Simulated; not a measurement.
zinc blende CdSe, (001) cell, strained to CdS (CdSe held in this type, which need not be the stable form; held in plane at the lattice of CdS): strain -4.36 and -4.36 % in plane, +5.79 % along the normal after relaxing.

```
CELL_PARAMETERS angstrom
      4.19022     0.00000     0.00000
      0.00000     4.19022     0.00000
      0.00000     0.00000     6.55503
ATOMIC_POSITIONS crystal
  Cd 0.00000 0.00000 0.00000
  Se 0.50000 0.00000 0.25000
  Cd 0.50000 0.50000 0.50000
  Se 0.00000 0.50000 0.75000
```

Levels used, each named beside its values: PBE (plane waves to 420 eV, PAW); r2SCAN (plane waves to 500 eV, PAW); PBE with spin-orbit coupling (plane waves to 420 eV, PAW); HSE06 (plane waves to 420 eV, PAW); HSE06 with spin-orbit coupling (plane waves to 420 eV, PAW). Geometries and values that name no level are of the first. Values not marked SOC have no spin–orbit coupling; PBE gaps are too small against experiment. Its k-point mesh 7×7×5, Fermi–Dirac width 0.01 eV. HSE06 ran on meshes of its own (5×5×3, 4×4×3); its edges and gaps are taken over the mesh and over extra points off it, mostly where PBE has its edges.

All levels ran on one geometry.

```csv
level,mesh,gap (eV),valence edge over the mean potential (eV),conduction edge (eV)
PBE,7×7×5,0.41,0.70,1.10
r2SCAN,7×7×5,0.89,0.40,1.29
HSE06,5×5×3,…,…,…
PBE+SOC,7×7×5,0.29,0.81,1.11
HSE06+SOC,4×4×3,…,…,…
```

Task: Complete the blanks.

Result: 
- HSE06, gap (eV): 1.33
- HSE06, valence edge over the mean potential (eV): 0.12
- HSE06, conduction edge (eV): 1.46
- HSE06+SOC, gap (eV): 1.20
- HSE06+SOC, valence edge over the mean potential (eV): 0.26
- HSE06+SOC, conduction edge (eV): 1.47
